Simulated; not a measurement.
# Short convergence ladders for a (001) slab of WSi2 (cut from a parent of space group no. 139; 6 atoms in the cell)

```xyz
6
Lattice="3.2004 0.0000 0.0000 0.0000 3.2004 0.0000 0.0000 0.0000 20.4794" Properties=species:S:1:pos:R:3 pbc="T T T"
Si     1.6002     1.6002    13.4794
Si     0.0000     0.0000     7.0000
W      0.0000     0.0000    12.1913
Si     0.0000     0.0000     9.5761
Si     1.6002     1.6002    10.9032
W      1.6002     1.6002     8.2880
```

Base method: PBE (plane waves, PAW).

Base settings: basis.ecutwfc = 30.9 Ry; kpoints.mp_grid.grid = 9 9 1; hamiltonian.xc = pbe; hamiltonian.pseudopotentials = {kind: paw} (the program's default PAW files); scf.occupations.method = gaussian; scf.occupations.width = 0.0073 Ry.

The count of work is k-points × plane waves × bands × iterations; it is no time. Core times come from one kind of shared machine, to one figure; runs under 30 s give none.

**The k-point mesh**

Only quantities that move along the ladder and can be compared are tabulated.

| kpoints.mp_grid.grid | free energy less the last step's (meV/atom) | largest difference of a force vector from the last step's (eV/Å) | count of work / last | core time / last (rough) |
|---|---|---|---|---|
| 2 2 1 | 175.98 | 2.117 | 0.045 | – |
| 3 3 1 | 77.32 | 0.308 | 0.033 | – |
| 4 4 1 | 20.06 | 0.133 | 0.057 | – |
| 5 5 1 | 2.49 | 0.115 | 0.065 | – |
| 6 6 1 | 4.62 | 0.097 | 0.095 | – |
| 7 7 1 | 1.37 | 0.056 | 0.095 | – |
| 8 8 1 | 0.73 | 0.118 | 0.14 | – |
| 9 9 1 | 1.18 | 0.065 | 0.14 | – |
| 10 10 1 | 0.89 | 0.041 | 0.20 | – |
| 12 12 1 | -0.06 | 0.012 | 0.27 | – |
| 14 14 1 | 0.27 | 0.006 | 0.34 | – |
| 16 16 1 | -0.14 | 0.005 | 0.43 | – |
| 19 19 1 | -0.06 | 0.005 | 0.52 | 0.5 |
| 23 23 1 | 0.02 | 0.008 | 0.74 | 0.7 |
| 26 26 1 | 0.00 | 0.000 | 1.0 | 1 |

Coarsest kpoints.mp_grid.grid that holds the free energy within 1 meV/atom of the last step, with all finer ones: 10 10 1, at 0.20 of the last step's count of work; the step before is off by 1.2 meV/atom.

Coarsest kpoints.mp_grid.grid that holds the forces within 0.02 eV/Å of the last step, with all finer ones: 12 12 1, at 0.27 of the last step's count of work; the step before is off by 0.041 eV/Å.

**The depth of the slab**

Surface energy = (E_slab − N e_bulk)/2A, with e_bulk from the bulk crystal on its finest mesh (1639 k-points); errors per atom of slab and bulk, whose meshes differ, grow with N. The bulk cell stands at 6.1 GPa at this level, so the slab is strained in the plane.

The mesh stays at the base's, so the ladder's end is converged at best in this setting alone.

Only quantities that move along the ladder and can be compared are tabulated.

```tsv
atoms	unrelaxed surface energy (J/m²)	count of work / last
6	2.452	0.082
12	2.528	0.26
18	2.544	0.55
24	2.542	1.0
```

Smallest size that holds the unrelaxed surface energy within 0.02 J/m² of the last step, with all finer ones: 12, at 0.26 of the last step's count of work; the step before is off by 0.089 J/m².

On the base run: the starting cell has typed, rounded lattice constants, without a prior relaxation at this level. The slab is cut from that crystal, and its faces are unrelaxed. Its lattice was rescaled by up to half a per cent. Spin polarisation is off.

Keys are those of the program.
